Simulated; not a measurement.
Defect migration in corundum: interstitial Mg, charge state +2. These are PBE, PAW (plane waves to 420 eV) values and carry that method's errors.

120-site cell at the relaxed PBE lattice, the Γ point alone, smearing 0.01 eV, spin-restricted, no finite-size correction. No zero-point or tunnelling terms. The charge state is imposed; whether it is stable for some Fermi level was not computed. Sites that were not tried may lie lower. The start lies 0.26 eV above the lowest site run (PBE).

Barriers: single points on a 2×2×2 k-point mesh shifted by half a step along c at the bands' geometries.

The step: a concerted move, in which Mg travels most. Atoms about the jump, Cartesian Å from the middle of the jump, before and after:

```tsv
atom	x0	y0	z0	x1	y1	z1
Mg1	0.00	0.00	0.97	0.00	0.00	-0.97
O2	1.55	-0.05	-0.14	1.55	0.05	0.14
O3	-0.82	-1.32	-0.14	-0.73	-1.37	0.14
O4	-0.73	1.37	-0.14	-0.82	1.32	0.14
O5	0.73	-1.52	-2.24	0.74	-1.41	-2.29
O6	0.86	-1.35	2.29	0.95	-1.39	2.24
O7	0.95	1.39	-2.24	0.86	1.35	-2.29
O8	0.74	1.41	2.29	0.73	1.52	2.24
O9	-1.60	-0.07	2.29	-1.68	-0.12	2.24
O10	-1.68	0.12	-2.24	-1.60	0.07	-2.29
Al11	0.00	0.00	-1.48	0.00	0.00	-3.28
Al12	0.00	0.00	3.28	0.00	0.00	1.48
Al13	2.44	-1.37	0.78	2.43	-1.38	0.88
Al14	-0.02	-2.79	-0.88	-0.03	-2.80	-0.78
Al15	2.43	1.38	-0.88	2.44	1.37	-0.78
Al16	-0.03	2.80	0.78	-0.02	2.79	0.88
Al17	-2.41	1.41	-0.88	-2.41	1.43	-0.78
Al18	-2.41	-1.43	0.78	-2.41	-1.41	0.88
O19	1.64	-2.87	0.02	1.66	-2.86	-0.02
O20	1.66	2.86	0.02	1.64	2.87	-0.02
O21	-3.30	0.01	0.02	-3.30	-0.01	-0.02
O22	3.18	0.12	-2.22	3.12	0.12	-2.19
O23	3.12	-0.12	2.19	3.18	-0.12	2.22
O24	-1.48	-2.81	-2.22	-1.46	-2.76	-2.19
O25	-1.67	-2.64	2.19	-1.69	-2.69	2.22
O26	-1.69	2.69	-2.22	-1.67	2.64	-2.19
O27	-1.46	2.76	2.19	-1.48	2.81	2.22
```

**Question.** Give the saddle-point geometry and the barrier.

**Answer.** 
```tsv
atom	x	y	z
Mg1	0.00	0.00	0.00
O2	1.80	0.00	0.00
O3	-0.90	-1.57	0.00
O4	-0.90	1.56	0.00
O5	0.76	-1.51	-2.24
O6	0.92	-1.41	2.23
O7	0.92	1.41	-2.24
O8	0.76	1.50	2.23
O9	-1.68	-0.10	2.23
O10	-1.68	0.09	-2.24
Al11	0.00	0.00	-2.89
Al12	0.00	0.00	2.88
Al13	2.45	-1.39	0.84
Al14	-0.03	-2.81	-0.84
Al15	2.45	1.38	-0.84
Al16	-0.03	2.81	0.84
Al17	-2.42	1.43	-0.84
Al18	-2.42	-1.43	0.84
O19	1.66	-2.87	0.00
O20	1.66	2.87	0.00
O21	-3.31	0.00	0.00
O22	3.18	0.13	-2.25
O23	3.18	-0.13	2.25
O24	-1.48	-2.83	-2.25
O25	-1.71	-2.69	2.25
O26	-1.71	2.69	-2.25
O27	-1.48	2.82	2.25
```
It lies 2.00 eV above the start and 2.00 eV above the end. The program found a first-order saddle point.
